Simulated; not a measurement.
Take HfN in the rock salt structure (space group Fm-3m, No. 225; relaxed with 0.1 eV smearing) as the base.

```yaml
crystal:
  lattice:
    - [0.00000, 2.27415, 2.27415]
    - [2.27415, 0.00000, 2.27415]
    - [2.27415, 2.27415, 0.00000]
  atoms:
    - { symbol: N, position: [0.00000, 0.00000, 0.00000] }
    - { symbol: Hf, position: [0.50000, 0.50000, 0.50000] }
```

Cartesian axes are those of the cell as printed.

The values are results of PBE/PAW, without spin-orbit coupling, earlier PAW set, not measurements.

The change: uniaxial strain ε_zz = −1.49 %, all other strain components held at zero; the atoms relax in the strained cell.

**Question.** Predict the stress tensor and what it implies for the stiffness.

**Answer.** Stress of the strained cell less that of the base (GPa, compression positive):
```
    1.7     0.0     0.0
    0.0     1.7     0.0
    0.0     0.0     9.3
```

Then −Δσ_ii/ε with ε = -0.0149 gives secant stiffness values (nonlinear terms included at this strain): C33 ≈ 625 GPa, C13 ≈ 112 GPa and C23 ≈ 112 GPa.

As a check, the harmonic strain energy −½ V₀ Δσ:ε is 5.1 meV/atom; the computed energy rise is 4.9 meV/atom.

No phonon test of stability was made. The final runs are not spin-polarised.
